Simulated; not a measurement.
Input:

```xyz
12
Lattice="3.5701 -5.0488 0.0000 3.5701 5.0488 0.0000 0.0000 0.0000 3.5700" Properties=species:S:1:pos:R:3 pbc="T T T"
Hf     1.7851     2.5244     0.0000
Hf     3.5701     0.0000     1.7850
Zr     0.0000     0.0000     1.7850
Hf     1.7851    -2.5244     0.0000
O      1.7914     1.2651     1.7850
O      3.5701    -1.2606     0.0000
O      3.5701     3.7792     0.0000
O      5.3489     1.2651     1.7850
O      1.7914    -1.2651     1.7850
O      3.5701    -3.7792     0.0000
O      3.5701     1.2606     0.0000
O      5.3489    -1.2651     1.7850
```

No spin polarisation.

All numbers come from PBEsol, without spin-orbit coupling. Settings: 6×6×9 k-points, 0.05 eV Fermi–Dirac smearing.

Task: Predict the band gap and gap character.

Result: The band gap comes out as 3.41 eV and the gap character (in this cell's own zone, which can be folded) comes out as indirect, T → Γ.

These are small ordered cells, not random alloys; other orderings at the same x differ. With Hf present, leaving out spin-orbit coupling can change the band edges. Whether these cells are dynamically stable was not tested. The cell was made from HfO2 by this change: x(Zr) = 0.25, 12 atoms, Cmmm.
